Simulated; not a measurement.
Consider the following.

```
CELL_PARAMETERS angstrom
      0.00000     2.98860     3.16442
      2.98860     0.00000     3.16442
      2.98860     2.98860     0.00000
ATOMIC_POSITIONS crystal
  Zn 0.50000 0.50000 0.50000
  Te 0.25000 0.25000 0.25000
```

Computed with PBEsol with spin-orbit coupling, rigid bands (plane waves, PAW). Condition of this run: uniaxial stress zz = -2 GPa (compression positive) (the target of the relaxation). Cell: cell and atoms relaxed with PBEsol, then loaded as said.

Q: What conductivity effective mass do dilute electrons have at 300 K?

A: 0.080 (x), 0.080 (y), 0.084 (z) mₑ.

Q: What conductivity effective mass do dilute holes have at 300 K?

A: 0.25 (x), 0.25 (y), 0.54 (z) mₑ.

Q: And the band gap?

A: 0.79 eV at this level; semilocal functionals usually fall short of the measured gap.

Rigid bands, one relaxation time for all states, no polarons.
